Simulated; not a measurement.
Subject: the energy of the reaction as written. Reaction: 24 Fe2O3 (corundum) → cell A + Fe (bcc). Negative: the products are lower in energy.

Cell A: a periodic cell of Fe2O3 (corundum, R-3c) with one Fe vacancy, repeated in every cell, composition Fe47O72, 86.9 Å² in cross-section and 13.8 Å long, its in-plane vectors held at the host's; spin state with PBE: moments up on 23 and down on 24 atoms, net moment 2.0 μB a cell, k-point mesh 3×3×2.
```
CELL_PARAMETERS angstrom
     10.01436     0.00000     0.00000
     -5.00718     8.67269     0.00000
      0.00000     0.00000    13.83062
ATOMIC_POSITIONS crystal
  Fe 0.99508 0.99610 0.35593
  Fe 0.16676 0.33113 0.31080
  Fe 0.32722 0.16556 0.48198
  Fe 0.33366 0.16708 0.18966
  Fe 0.34551 0.18764 0.68862
  Fe 0.00281 0.99756 0.64504
  Fe 0.16387 0.33041 0.81246
  Fe 0.16597 0.33445 0.52296
  Fe 0.16779 0.33453 0.02295
  Fe 0.33298 0.16765 0.97656
  Fe 0.00014 0.99954 0.14317
  Fe 0.00016 0.99787 0.85521
  O  0.34565 0.34512 0.25183
  O  0.32146 0.49064 0.41962
  O  0.15375 0.99862 0.24937
  O  0.01423 0.33285 0.41816
  O  0.99870 0.15382 0.25031
  O  0.16492 0.17320 0.41404
  O  0.17190 0.00434 0.57862
  O  0.15802 0.15689 0.74854
  O  0.48780 0.16918 0.58409
  O  0.34661 0.00193 0.74665
  O  0.31980 0.29573 0.57391
  O  0.99903 0.34486 0.75046
  O  0.01220 0.17802 0.91635
  O  0.48794 0.32158 0.08505
  O  0.32203 0.33448 0.91715
  O  0.17868 0.16699 0.08366
  O  0.16442 0.48822 0.91904
  O  0.33271 0.01139 0.08320
  Fe 0.00390 0.49897 0.35593
  Fe 0.16667 0.83333 0.30782
  Fe 0.33834 0.67278 0.48198
  Fe 0.33342 0.66634 0.18966
  Fe 0.34213 0.65449 0.68862
  Fe 0.00244 0.50524 0.64504
  Fe 0.16667 0.83333 0.80487
  Fe 0.16667 0.83333 0.51897
  Fe 0.16667 0.83333 0.02063
  Fe 0.33467 0.66702 0.97656
  Fe 0.00046 0.50060 0.14317
  Fe 0.00213 0.50228 0.85521
  O  0.34487 0.84625 0.24937
  O  0.31931 0.99683 0.41720
  O  0.15491 0.49923 0.25102
  O  0.00317 0.82248 0.41720
  O  0.00138 0.65513 0.24937
  O  0.17752 0.68069 0.41720
  O  0.18138 0.51220 0.58409
  O  0.15532 0.65339 0.74665
  O  0.47594 0.68020 0.57391
  O  0.33851 0.49834 0.75784
  O  0.33244 0.82810 0.57862
  O  0.99807 0.84468 0.74665
  O  0.01157 0.67919 0.91532
  O  0.48831 0.82132 0.08366
  O  0.32081 0.83238 0.91532
  O  0.17868 0.66729 0.08320
  O  0.16762 0.98843 0.91532
  O  0.33363 0.51206 0.08505
  Fe 0.50103 0.00492 0.35593
  Fe 0.66887 0.33563 0.31080
  Fe 0.83333 0.16667 0.48040
  Fe 0.83333 0.16667 0.18855
  Fe 0.83333 0.16667 0.68998
  Fe 0.49476 0.99719 0.64504
  Fe 0.66959 0.33347 0.81246
  Fe 0.66555 0.33152 0.52296
  Fe 0.66547 0.33326 0.02295
  Fe 0.83333 0.16667 0.97636
  Fe 0.49940 0.99986 0.14317
  Fe 0.49772 0.99984 0.85521
  O  0.84618 0.34488 0.25031
  O  0.82680 0.49172 0.41404
  O  0.65512 0.00130 0.25031
  O  0.50936 0.33082 0.41962
  O  0.50077 0.15568 0.25102
  O  0.66715 0.18138 0.41816
  O  0.67686 0.01209 0.58360
  O  0.65514 0.15417 0.75046
  O  0.98791 0.16477 0.58360
  O  0.84583 0.00097 0.75046
  O  0.83523 0.32314 0.58360
  O  0.50166 0.34017 0.75784
  O  0.51178 0.17619 0.91904
  O  0.98814 0.32131 0.08376
  O  0.82198 0.33417 0.91635
  O  0.67869 0.16683 0.08376
  O  0.66552 0.48755 0.91715
  O  0.83317 0.01186 0.08376
  Fe 0.50000 0.50000 0.36196
  Fe 0.66437 0.83324 0.31080
  Fe 0.83444 0.66166 0.48198
  Fe 0.83292 0.66658 0.18966
  Fe 0.81236 0.65787 0.68862
  Fe 0.66653 0.83613 0.81246
  Fe 0.66848 0.83403 0.52296
  Fe 0.66674 0.83221 0.02295
  Fe 0.83235 0.66533 0.97656
  Fe 0.50000 0.50000 0.14603
  Fe 0.50000 0.50000 0.84691
  O  0.84432 0.84509 0.25102
  O  0.81862 0.98577 0.41816
  O  0.65488 0.50053 0.25183
  O  0.50828 0.83508 0.41404
  O  0.49947 0.65435 0.25183
  O  0.66918 0.67854 0.41962
  O  0.70427 0.52406 0.57391
  O  0.65983 0.66149 0.75784
  O  0.99566 0.66756 0.57862
  O  0.84311 0.50113 0.74854
  O  0.83082 0.81862 0.58409
  O  0.49887 0.84198 0.74854
  O  0.51245 0.67797 0.91715
  O  0.98861 0.82132 0.08320
  O  0.82381 0.83558 0.91904
  O  0.67842 0.66637 0.08505
  O  0.66583 0.98780 0.91635
  O  0.83301 0.51169 0.08366
```

Reference: Fe (bcc, Im-3m), 1 atom in the cell; spin state with PBE: net moment 2.2 μB a cell, k-point mesh 30×30×30 on the run's own vectors. Conventional cell: a = b = c = 2.8320 Å, α = β = γ = 90.00°.

Reference: Fe2O3 (corundum, R-3c), 40 atoms in the cell, the relaxed perfect crystal repeated, atoms not moved again; spin state with PBE: moments up on 8 and down on 8 atoms, net moment 0.0 μB a cell, k-point mesh 3×3×5 on the run's own vectors.

Plane-wave PAW calculations with the program, its default PAW set, cutoff 420 eV, 500 eV for r2SCAN. The structures are at rest with PBE, within the held lattices; other levels are single points on them. Neutral cells; Fermi-Dirac smearing of at most 0.10 eV in the solids, energies taken to zero width. The lattices are those relaxed with PBE, so at other levels the solids can be strained, which adds to the spread. Larger cells are relaxed from a start prepared with the learned potential CHGNet, on a coarser mesh till forces fall under 0.03 eV/Å, which some starts already meet. A dispersion term (D3(BJ), or D4 for r2SCAN) was computed beside these levels and is taken off wherever the name lacks it. The PAW files were made for PBE and serve at the other functionals too. Space groups of crystals are read within 0.01 Å. Nuclei at rest; no vibrational terms. The structures are the rest points that the relaxations reached, not proven lowest. No Hubbard U is applied. Spin states are those reached from the starting moments, not proven ground states. No correction for cell size. The state moves with the level: Fe (bcc) has a net moment of 2.6 μB with r2SCAN and 2.2 μB with PBE. Cell A has symmetry P3 within 0.02 Å and got no random move, so less symmetric positions, which may lie lower, weren't tried.

Task: Predict the value from r2SCAN.

Result: 5.79 eV, for 24 Fe2O3 (corundum) → cell A + Fe (bcc).

Task: How does the value move with the functional?

Result: 
```json
[
 {"Method": "PBE", "value (eV)": "3.08", "less r2SCAN": "-2.71"}
]
```

The levels shown span 2.71 eV, from PBE (3.08) to r2SCAN (5.79).
